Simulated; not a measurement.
A stack in vacuum: PtSe2 (2×2) on hBN (3×3), twisted by 180.0° (PtSe2 octahedral (1T); layers strained to one cell).

Level of theory: PBE+D3(BJ) (plane waves to 420 eV, PAW). No spin–orbit coupling; PBE gaps are too small against experiment. Its k-point mesh 4×4×1, Fermi–Dirac width 0.01 eV. A dipole correction is on.

Predict its spacing, binding, gap and band alignment.


- gap between facing atomic planes = 3.35 Å
- step of the vacuum level across the stack (top less bottom) = +0.25 eV
- in-plane strain of PtSe2 against the same sheet relaxed alone = +1.5 %
- interaction energy of the frozen layers = -17.7 meV/Å²
- interaction energy without the D3 term at this geometry = +3.5 meV/Å²
- PBE gap over the mesh and listed points off it = 1.38 eV
- valence and conduction edges under the vacuum level of the lower face = 5.46 and 4.08 eV
- valence and conduction offsets, upper less lower, from the shift of the potential inside the sheets = +0.37 and -2.92 eV
- pair of offsets from the separate layers' vacuum levels = +0.08 and -3.21 eV
- alignment = type I (straddling)
